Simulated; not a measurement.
We consider L1₀ (CuAu-type) CuAu, described by LDA (PAW).

Settings: plane-wave cutoff 520 eV, 24×24×18 k mesh (along the axes of the cell as run), Fermi–Dirac smearing of the program's default width, no spin polarisation, scalar-relativistic PAW data made under PBE.

Computed at the level's own relaxed cell.

Hill averages of the elastic tensor: K = 190.6 GPa, G = 40.0 GPa. Volume 13.779 Å³/atom, mean atomic mass 130.256 u.

Task: Work out the density, the sound velocities of a polycrystal and the elastic Debye temperature at this level.

Result: ρ = 1.66054 × 130.256/13.779 = 15.697 g/cm³. v_l = √[(K + 4G/3)/ρ] = 3.942 km/s and v_t = √(G/ρ) = 1.596 km/s. The mean follows from 3/v_m³ = 1/v_l³ + 2/v_t³: v_m = 1.807 km/s. Θ_D = (ħ/k_B) v_m (6π²/V)^(1/3) = 76.38 K Å s/km × 1.807 × 1.6258 Å⁻¹ = 224 K, counting all atoms of the cell.
